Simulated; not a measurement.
Rock-salt ZnO (high-pressure phase), treated with HSE06 (plane waves, PAW).

Settings: plane-wave cutoff 460 eV, 10×10×10 k mesh, Fermi–Dirac smearing 0.01 eV, scalar-relativistic PAW data made under PBE.

Properties against volume:

| V (Å³/atom) | P (GPa) | direct gap at Γ (eV) | smallest gap on the k mesh (eV) |
|---|---|---|---|
| 9.271 | 10.84 | 4.424 | 3.024 |
| 9.515 | 5.05 | 4.163 | 2.865 |
| 9.741 | 0.35 | 3.935 | 2.725 |
| 10.003 | -4.41 | 3.685 | 2.570 |
| 10.247 | -8.26 | 3.467 | 2.432 |

The fundamental gap (2.71 eV at the equilibrium volume, on the SCF mesh) lies elsewhere than Γ–Γ.

Note: the relaxation could not lower the start's symmetry, so the cell can be a saddle point above a distorted one.
